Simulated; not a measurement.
Consider ZrS2 in the CdI2 type structure (space group P-3m1, No. 164; a = 3.635 Å, c = 5.720 Å; layered, stacked along the Cartesian z axis). Axes: x lies along a and z along c of the hexagonal cell.

It is then changed as follows: the cell is stretched by 5.75 % along x with no lateral relaxation, atoms relaxed at fixed cell.

Levels (PAW): PBE-D3(BJ) (420 eV, no spin-orbit coupling); r2SCAN (500 eV, without spin-orbit coupling).

The geometry is relaxed with PBE-D3(BJ).

- PBE-D3(BJ) band gap = 0.81 eV
- PBE-D3(BJ) width of the top valence band = 1.84 eV
- PBE-D3(BJ) smallest direct gap = 1.11 eV

With r2SCAN at the same geometry, the band gap goes up by 0.30 eV (0.81 eV → 1.11 eV); the width of the top valence band rises by 0.07 eV to 1.91 eV; the smallest direct gap increases by 0.30 eV (1.11 eV → 1.41 eV).

Single points use the geometry relaxed with PBE-D3(BJ). The cells carry an imposed strain or load. Stability against distortions was not tested.
